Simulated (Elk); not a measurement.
## Elk on PrCuPb (P6_3/mmc, 6 atoms in the cell)

A self-consistent loop that failed, and attempts to fix it. Method: DFT, PBEsol, all-electron FP-LAPW, Elk's shipped species files, default APW+lo basis.

This input was run:

```
tasks
  0

xctype
  22

spinpol
  .true.

reducebf
  0.5

rmtscf
  0.91

nempty
  8

stype
  0

swidth
  0.00367493

maxscl
  100

scale
  1.889726125

avec
    4.6192999147    0.0000000198    0.0000000000
   -2.3096499745    4.0004310640    0.0000000000
    0.0000000000    0.0000000000    8.0724600000

atoms
  3
  'Pr.in'
  2
  0.0000000000  0.0000000000  0.5000000000    0.0 0.0 -0.5
  0.0000000000  0.0000000000  0.0000000000    0.0 0.0 -0.5
  'Cu.in'
  2
  0.3333333333  0.6666666667  0.2500000000    0.0 0.0 0.0
  0.6666666667  0.3333333333  0.7500000000    0.0 0.0 0.0
  'Pb.in'
  2
  0.3333333333  0.6666666667  0.7500000000    0.0 0.0 0.0
  0.6666666667  0.3333333333  0.2500000000    0.0 0.0 0.0

ngridk
  5 5 3
```

The program printed (abridged):

```
│ Self-consistent loop started │
│ Loop number : 1 │
 total energy                :     -63454.8781892
 total moment                :   0.3625281452
│ Loop number : 2 │
 total energy                :     -63459.7237705
 total moment                :   0.3957804420
RMS change in Kohn-Sham potential (target) :    1.498308383     (  0.1000000000E-05)
Absolute change in total energy (target)   :    4.845581291     (  0.1000000000E-03)
│ Loop number : 3 │
 total energy                :     -63463.8295826
 total moment                :   0.4371456310
RMS change in Kohn-Sham potential (target) :    1.442581999     (  0.1000000000E-05)
Absolute change in total energy (target)   :    5.317207440     (  0.1000000000E-03)
│ Loop number : 4 │
   [... lines left out ...]
Absolute change in total energy (target)   :   0.3895177790E-01 (  0.1000000000E-03)
│ Loop number : 98 │
 total energy                :     -63632.5302191
 total moment                :    4.337256498
RMS change in Kohn-Sham potential (target) :   0.2448075052E-03 (  0.1000000000E-05)
Absolute change in total energy (target)   :   0.1916467527     (  0.1000000000E-03)
│ Loop number : 99 │
 total energy                :     -63632.4393367
 total moment                :    4.337671097
RMS change in Kohn-Sham potential (target) :   0.3003570347E-03 (  0.1000000000E-05)
Absolute change in total energy (target)   :   0.1387940617     (  0.1000000000E-03)
│ Loop number : 100 │
Reached self-consistent loops maximum

Energies :
 Fermi                       :     0.275939278442
 xc effective B-field        :    -0.130219014763
 external B-field            :      0.00000000000
 total energy                :     -63632.4578409
 (external B-field energy excluded from total)

Density of states at Fermi energy :    587.5795609
 (states/Hartree/unit cell)

Estimated indirect band gap :   0.6950226984E-03
   [... lines left out ...]
Estimated direct band gap   :   0.1523449244E-02
   [... lines left out ...]
   atom    1                 :    27.69048281     (  0.5400708206E-03)
   atom    2                 :    27.69048281     (  0.5400708206E-03)
  species :    3 (Pb)
   atom    1                 :    79.97268978     (  0.3949951083E-02)
   atom    2                 :    79.97268978     (  0.3949951083E-02)
 total in muffin-tins        :    327.6674324
 total calculated charge     :    339.9872335
 total charge                :    340.0000000
 error                       :   0.1276654234E-01

Moments :
 interstitial                :   0.2300630058
 muffin-tins
  species :    1 (Pr)
   atom    1                 :    2.110247639
   atom    2                 :    2.110247639
  species :    2 (Cu)
   atom    1                 :  -0.2369089660E-01
   atom    2                 :  -0.2369089660E-01
  species :    3 (Pb)
   atom    1                 :  -0.3279798646E-01
   atom    2                 :  -0.3279798646E-01
 total in muffin-tins        :    4.107517513
 total moment                :    4.337580518

│ Self-consistent loop stopped │
```

Question: Which changes of the SCF settings fix it?

Answer: Several could match; the one computed here: Convergence came with: stype: 0 → default; swidth: 0.00367493 Ha → 0.00734986 Ha.

```json
[
 {"change": "mixsdb: default → 12", "ending": "not converged", "iterations": "100", "energy (eV/atom)": "–", "net moment (μB/atom)": "–"},
 {"change": "mixtype: default → 0; beta0: default → 0.1", "ending": "not converged", "iterations": "100", "energy (eV/atom)": "–", "net moment (μB/atom)": "–"},
 {"change": "broydpm: default → 0.02 0.15", "ending": "not converged", "iterations": "100", "energy (eV/atom)": "–", "net moment (μB/atom)": "–"},
 {"change": "stype: 0 → default; swidth: 0.00367493 Ha → 0.00734986 Ha", "ending": "converged", "iterations": "30", "energy (eV/atom)": "-288588.2517", "net moment (μB/atom)": "0.76"}
]
```

The starting cell comes from a database of computed structures (which also holds hypothetical and non-ambient phases and stackings), without a prior relaxation at this level. Spin-orbit coupling is off.
